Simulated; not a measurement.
Density of states of a (001) slab of Zr (cut from a parent of space group no. 194; 4 atoms in the cell).

```xyz
4
Lattice="3.2194 0.0000 0.0000 -1.6097 2.7881 0.0000 0.0000 0.0000 17.7689" Properties=species:S:1:pos:R:3 pbc="T T T"
Zr     0.0210    -0.0707    12.8882
Zr     0.0213     0.0436     7.6436
Zr     0.0305     1.8829     4.8860
Zr     1.5369     0.9323    10.1201
```

Method: PBE (plane waves, PAW).

SCF settings: basis.ecutwfc = 30.9 Ry; kpoints.mp_grid.grid = 7 7 1; hamiltonian.xc = pbe; hamiltonian.pseudopotentials = {kind: paw} (the program's default PAW files); scf.occupations.method = fermi_dirac; scf.occupations.width = 0.0073 Ry. Keys of the DOS step: output.dos.nscf_kmesh.grid = 11 11 1; output.dos.method = {smearing: {sigma: 0.02}} eV.

The starting cell was generated: these elements placed on a structure prototype, without a prior relaxation; its layers are stacked ABAC (double hcp), not ABAB as in zirconium's hcp ground state, which has the same space group. The slab is cut from that crystal, and its faces are unrelaxed. Its atoms were displaced at random.

Total DOS (both spins), as means of the tabulated values in each energy bin; the zero is the program's Fermi level or highest filled level, and the curve is cut to this window:

(E (eV), states/eV/cell): (-7.88, 0.00); (-7.62, 0.00); (-7.38, 0.00); (-7.12, 0.00); (-6.88, 0.00); (-6.62, 0.00); (-6.38, 0.00); (-6.12, 0.00); (-5.88, 0.00); (-5.62, 0.00); (-5.38, 0.00); (-5.12, 0.07); (-4.88, 0.40); (-4.62, 0.02); (-4.38, 0.83); (-4.12, 0.40); (-3.88, 0.09); (-3.62, 1.46); (-3.38, 0.72); (-3.12, 0.97); (-2.88, 2.48); (-2.62, 2.85); (-2.38, 3.30); (-2.12, 6.24); (-1.88, 3.66); (-1.62, 5.54); (-1.38, 3.23); (-1.12, 6.73); (-0.88, 4.95); (-0.62, 5.92); (-0.38, 4.86); (-0.12, 10.7); (0.12, 6.05); (0.38, 7.52); (0.62, 6.07); (0.88, 7.77)

The k-mesh is sparse for so narrow a broadening. The near-zero values at -4.62 and -3.88 eV are gaps between sampled k-points, not gaps in the bands, and the bin-to-bin jumps elsewhere, also at the Fermi level, are partly sampling noise. Only the broad shape is meaningful: a low tail at the bottom and a much higher density, mostly of d states, around the Fermi level.

Keys are those of the program.
